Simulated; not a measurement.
Start from GaCuSe$_{2}$ in the chalcopyrite structure (space group I-42d, No. 122).

```yaml
crystal:
  lattice:
    - [-2.75419, 2.75419, 5.48075]
    - [2.75419, -2.75419, 5.48075]
    - [2.75419, 2.75419, -5.48075]
  atoms:
    - { symbol: Ga, position: [0.50000, 0.50000, 0.00000] }
    - { symbol: Ga, position: [0.25000, 0.75000, 0.50000] }
    - { symbol: Cu, position: [0.00000, 0.00000, 0.00000] }
    - { symbol: Cu, position: [0.75000, 0.25000, 0.50000] }
    - { symbol: Se, position: [0.87500, 0.88412, 0.50912] }
    - { symbol: Se, position: [0.11588, 0.62500, 0.99088] }
    - { symbol: Se, position: [0.37500, 0.36588, 0.49088] }
    - { symbol: Se, position: [0.63412, 0.12500, 0.00912] }
```

Cartesian axes are those of the cell as printed.

Method: DFT with LDA, PAW potentials and a 420 eV plane-wave cutoff, no spin-orbit coupling.

Now apply this change: the cell is compressed by 3.00 % along z with no lateral relaxation, atoms relaxed at fixed cell.

Predict the stress tensor and what it implies for the stiffness.

Stress of the strained cell less that of the base (GPa, compression positive):
```
   2.13    0.00    0.00
   0.00    2.13    0.00
   0.00    0.00    3.30
```

Then −Δσ_ii/ε with ε = -0.0300 gives secant stiffness values (nonlinear terms included at this strain): C33 ≈ 110 GPa, C13 ≈ 71 GPa and C23 ≈ 71 GPa.

As a check, the harmonic strain energy −½ V₀ Δσ:ε is 6.4 meV/atom; the computed energy rise is 6.3 meV/atom.

Whether these cells are dynamically stable was not tested. The final runs are not spin-polarised.
